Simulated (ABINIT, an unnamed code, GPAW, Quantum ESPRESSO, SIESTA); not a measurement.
ZnF2 (P4_2/mnm, 6 atoms in the cell) computed with different codes at matched settings

Self-consistent single point.

```xyz
6
Lattice="4.7693 0.0000 0.0000 0.0000 4.7693 0.0000 0.0000 0.0000 3.1771" Properties=species:S:1:pos:R:3 pbc="T T T"
Zn     2.3846     2.3846     1.5885
Zn     0.0000     0.0000     0.0000
F      3.3235     3.3235     0.0000
F      1.4458     1.4458     0.0000
F      3.8304     0.9389     1.5885
F      0.9389     3.8304     1.5885
```

Shared settings, as the unnamed code writes them: kpoints.mp_grid.grid = 2 2 3; scf.occupations.method = fermi_dirac; scf.occupations.width = 0.02 eV. Potentials and cutoffs stand in the table.

| code | model | pressure (GPa) | largest force (eV/Å) | gap on the mesh (eV) | cutoff |
|---|---|---|---|---|---|
| ABINIT | PBE, PAW (JTH v2.0 PBE PAW) | 0.05 | 0.045 | 3.465 | 816 eV |
| Quantum ESPRESSO | PBE, PSlibrary ultrasoft (PBE) pseudopotentials | 0.00 | 0.037 | 3.470 | 55 Ry |
| GPAW | PBE, GPAW PAW datasets PBE (gpaw-data 1.0.1) | – | 0.046 | 3.446 | 950 eV |
| unnamed code | PBE, PAW files | 0.63 | 0.041 | 3.494 | default |
| SIESTA | GGA PBE, numerical atomic orbitals DZP, PseudoDojo PBE standard norm-conserving potentials (rewritten from UPF to PSML) | -0.77 | 0.043 | 4.225 | grid 350 Ry |

A dash marks a value that a program does not give, or that is left out as unsure.

Gaps are read on the mesh.

The spread over the programs that give each value: pressure within 1.40 GPa; largest force within 0.009 eV/Å; gap on the mesh within 0.779 eV.

SIESTA uses small atom-centred bases, whose incompleteness enters pressures, forces and empty levels differently from a plane-wave cutoff. The unnamed code's pressure is given at a fixed set of plane waves, as the other plane-wave codes print theirs; with its correction for the finite basis it is 1.16 GPa (the shift of 0.53 GPa shows how far the cutoff is from converged). The pressure of GPAW is left out: its cutoff lies under the one at which its stress was checked. In the gap, SIESTA (by 0.757) lies more than 0.12 eV from the median of the plane-wave programs.

On the base mesh (5 5 7) the same programs gave: the unnamed code pressure 0.59 GPa, gap on the mesh 3.495 eV; Quantum ESPRESSO pressure -0.03 GPa, gap on the mesh 3.471 eV; ABINIT pressure 0.02 GPa, gap on the mesh 3.467 eV; GPAW gap on the mesh 3.448 eV; SIESTA pressure -0.82 GPa, gap on the mesh 4.207 eV.

The starting cell comes from a database of computed structures (which also holds hypothetical and non-ambient phases and stackings), without a prior relaxation at this level. Its lattice was rescaled by a random factor within 2.5 % of one.

Left out of this page: CP2K (on another mesh); Elk (unsound by tests on forces, stress, charge or solver warnings).

Keys are those of the unnamed code.
